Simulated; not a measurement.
Input:

End structure of a constructed model of the (111) surface of fcc Ni, ferromagnetic, from a spin-polarised start, a layer of V in place of the second plane (bottom of the slab: a bare face, its two planes held):

```yaml
crystal:
  lattice:
    - [2.48857, 0.00000, 0.00000]
    - [-1.24429, 2.15517, 0.00000]
    - [0.00000, 0.00000, 27.00000]
  atoms:
    - { symbol: Ni, position: [0.33333, 0.66667, 0.30542] }
    - { symbol: Ni, position: [0.66667, 0.33333, 0.38067] }
    - { symbol: Ni, position: [0.00000, 0.00000, 0.45576] }
    - { symbol: Ni, position: [0.33333, 0.66667, 0.53251] }
    - { symbol: V, position: [0.66667, 0.33333, 0.61065] }
    - { symbol: Ni, position: [0.00000, 0.00000, 0.68704] }
```

Model: 6-atom slab, 10.5 Å thick at the start, 17x17x1 mesh, Fermi-Dirac 0.1 eV, dipole correction, 2 atoms held, the rest relaxed; symmetry of the start imposed; spin-polarised, ending with about 2.1 μB a cell; orders that need a larger cell were not tried, no spin-orbit, no U. It is one candidate, not shown to be the stable structure of the face.

Q: Estimate the work function of the top face that PBE run with an electronic-structure code returns for this input.

A: 4.53 eV
